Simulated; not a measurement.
SnS₂ (model structure, started from the anatase type, I4₁/amd, No. 141, 6 atoms in the cell): properties by level of theory

```tsv
level (code)	lattice parameter a (Å)	lattice parameter c (Å)	enthalpy of formation (eV/atom)
PBE	5.317	?	?
PBEsol	5.242	?	?
PBE-D3(BJ)	?	?	?
```

Q: Complete the blanks.

A: 
- PBE, lattice parameter c (Å): 11.141
- PBE, enthalpy of formation (eV/atom): -0.195
- PBEsol, lattice parameter c (Å): 10.889
- PBEsol, enthalpy of formation (eV/atom): -0.211
- PBE-D3(BJ), lattice parameter a (Å): 5.283
- PBE-D3(BJ), lattice parameter c (Å): 10.608
- PBE-D3(BJ), enthalpy of formation (eV/atom): -0.220

The program's density-functional and Hartree–Fock values are scalar-relativistic unless marked +SOC, with PAW data made under PBE.

Computed values are for the static lattice.

A model structure was made by putting elements into a prototype or built by hand; it is no filed structure, need not be a known phase, and can be a saddle point held by its symmetry.
